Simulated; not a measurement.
For L1₀ (CuAu-type) FePd, in its two-atom primitive tetragonal cell, PBE-D4 (plane waves, PAW) gives:

| Property | Result |
|---|---|
| lattice parameter a | 2.687 Å |
| c axis length | 3.743 Å |
| bulk modulus B0 | 180 GPa |
| cohesive energy | 4.77 eV/atom |
| enthalpy of formation | -0.033 eV/atom |
| magnetic moment on Fe (within its atomic sphere) | 2.96 μB |

**Question.** What does r²SCAN+rVV10 (plane waves, PAW) give for the same quantities?

**Answer.** 
- lattice constant a: 2.695 Å (rises by 0.3 %)
- lattice parameter c: 3.725 Å (drops by 0.5 %)
- bulk modulus: 184 GPa (rises by 2.2 %)
- cohesive energy: 4.80 eV/atom (goes up by 0.03 eV/atom)
- formation enthalpy: -0.121 eV/atom (moves by -0.088 eV/atom)
- magnetic moment on Fe (within its atomic sphere): 3.25 μB (rises by 0.29 μB)

Changes are worked out from the printed values.

Unless a cell is named, each level is at its own relaxed cell (PBE-D4 13.51, r²SCAN+rVV10 13.53 Å³/atom).

Spin-polarised runs: PBE-D4 (parallel moments), r²SCAN+rVV10 (parallel moments).

The program's density-functional and Hartree–Fock values are scalar-relativistic unless marked +SOC, with PAW data made under PBE.
